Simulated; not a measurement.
A geometry from early in the relaxation of a constructed model of the (100) surface of rock-salt TiC, a layer of Cu, one atom over each Ti (bottom of the slab: a bare face, its two planes held).

Host crystal: rock-salt TiC, a metal or without a clear band gap (PBE).

```
CELL_PARAMETERS angstrom
      3.06391     0.00000     0.00000
      0.00000     3.06391     0.00000
      0.00000     0.00000    30.00000
ATOMIC_POSITIONS crystal
  C  0.00000 0.00000 0.26879
  Ti 0.50000 0.50000 0.26879
  C  0.50000 0.50000 0.34101
  Ti 0.00000 0.00000 0.34101
  C  0.00000 0.00000 0.41322
  Ti 0.50000 0.50000 0.41322
  C  0.50000 0.50000 0.48544
  Ti 0.00000 0.00000 0.48544
  C  0.00000 0.00000 0.55766
  Ti 0.50000 0.50000 0.55766
  C  0.50000 0.50000 0.62988
  Ti 0.00000 0.00000 0.62988
  Cu 0.00000 0.00000 0.73121
```

Slab: 13 atoms, 13.9 Å thick at the start; k 12x12x1, smearing 0.1 eV, dipole-corrected; one frame; held to the start's symmetry, so lower structures may exist; no spin, no spin-orbit, no U.

### Question
Which of the free atoms feel forces over three tenths of the largest in PBE, and what are they? Held atoms (counted from 1): 1, 2, 3, 4.

### Answer


```
atom  Fx (eV/Å)    Fy     Fz
----  ---------  ----  -----
Ti12       0.00  0.00  -0.75
C11        0.00  0.00   0.62
C9         0.00  0.00   0.48
```
